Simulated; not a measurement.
**A computed series for SrTe: response to strain**

Take SrTe in the rock salt structure (space group Fm-3m, No. 225) as the base.

SrTe is taken in the cubic space group Fm-3m (No. 225), the rock salt structure, Pearson symbol cF8. Lattice parameters: a = 6.719 Å, b = 6.719 Å, c = 6.719 Å, α = 90.00°, β = 90.00°, γ = 90.00°. Sr on 4a is surrounded by 6 Te at 3.360 Å (octahedral). Te on 4b has 6 Sr at 3.360 Å (octahedral). (Neighbours: up to the widest gap in distance over summed covalent radii, below 1.35, at either atom; cation-cation and far metal-metal contacts left out.)
(The calculation used a cell of 2 atoms; values per cell refer to that cell.)

Strains are applied to the cell and any free atomic positions relax.

Calculations: unnamed code, PBE, PAW, cutoff 420 eV, no spin-orbit coupling.

```json
[
 {"isotropic strain (%)": "-1.5", "band gap (eV)": "1.67"},
 {"isotropic strain (%)": "-1", "band gap (eV)": "1.71"},
 {"isotropic strain (%)": "-0.5", "band gap (eV)": "1.75"},
 {"isotropic strain (%)": "0", "band gap (eV)": "1.78"},
 {"isotropic strain (%)": "0.5", "band gap (eV)": "1.82"},
 {"isotropic strain (%)": "1", "band gap (eV)": "?"},
 {"isotropic strain (%)": "1.5", "band gap (eV)": "1.89"},
 {"isotropic strain (%)": "2", "band gap (eV)": "1.92"},
 {"isotropic strain (%)": "3", "band gap (eV)": "1.97"}
]
```

Task: Fit E_g = E₀ + Dε (ε in %) to the rows shown and predict the withheld row.

Result: Least squares on the printed values gives E₀ = 1.78 eV, D = 67.6 meV per % of strain (largest residual 0.01 eV); this predicts 1.85 eV, and the run gives 1.85 eV, in agreement.

With Te present, leaving out spin-orbit coupling can change the band edges. Gaps are Kohn–Sham eigenvalue differences; semilocal functionals usually give less than the measured gap. Whether these cells are dynamically stable was not tested.
